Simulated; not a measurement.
**LiNbO3 (R-3c): band-edge transport data**

Given:

```yaml
crystal:
  lattice:
    - [2.59121, 1.49603, 4.54910]
    - [-2.59121, 1.49603, 4.54910]
    - [0.00000, -2.99207, 4.54910]
  atoms:
    - { symbol: Li, position: [0.25000, 0.25000, 0.25000] }
    - { symbol: Li, position: [0.75000, 0.75000, 0.75000] }
    - { symbol: Nb, position: [0.50000, 0.50000, 0.50000] }
    - { symbol: Nb, position: [0.00000, 0.00000, 0.00000] }
    - { symbol: O, position: [0.12961, 0.37039, 0.75000] }
    - { symbol: O, position: [0.87039, 0.62961, 0.25000] }
    - { symbol: O, position: [0.75000, 0.12961, 0.37039] }
    - { symbol: O, position: [0.25000, 0.87039, 0.62961] }
    - { symbol: O, position: [0.37039, 0.75000, 0.12961] }
    - { symbol: O, position: [0.62961, 0.25000, 0.87039] }
```

Calculation: r2SCAN, rigid bands (plane waves, PAW, scalar-relativistic). Condition of this run: functional r2SCAN on the same cell. Geometry: cell and atoms relaxed with PBEsol.

```json
{
  "band_gap": "2.99 eV",
  "electron conductivity mass (300 K, dilute)": "0.75 (x), 0.75 (y), 0.51 (z) mₑ",
  "hole conductivity mass (300 K, dilute)": "2.9 (x), 2.9 (y), 2.7 (z) mₑ",
  "effective density of states N_c (300 K)": "9.8e19 cm⁻³",
  "effective density of states N_v (300 K)": "5.4e20 cm⁻³",
  "density_of_states_mass_electrons": "2.5 mₑ",
  "density_of_states_mass_holes": "7.7 mₑ",
  "Seebeck coefficient, n-type 1e19 cm⁻³, 300 K": "-428 μV/K",
  "best n-type power factor at 300 K for τ = 10 fs (best axis; densities from 1e16 to 1e21 cm⁻³ tried, whether or not they can be reached)": "42 μW/(cm·K²) at 3e20 cm⁻³",
  "Seebeck coefficient, p-type 1e19 cm⁻³, 300 K": "546 μV/K"
}
```

Rigid bands; masses and Seebeck coefficients take one relaxation time τ for all states and one kind of carrier; polarons and phonon drag are left out. Spin-orbit coupling is left out; where it splits the top of the valence band, N_v and the p-type Seebeck coefficient come out somewhat high without it. Geometry: cell and atoms relaxed with PBEsol.

Formula and space group known from diffraction (Crystallography Open Database): LiNbO3 (R-3c). This is the high-temperature paraelectric phase; at room temperature LiNbO3 is ferroelectric (R3c), so the 300 K values here are for the paraelectric structure, not for the room-temperature crystal.
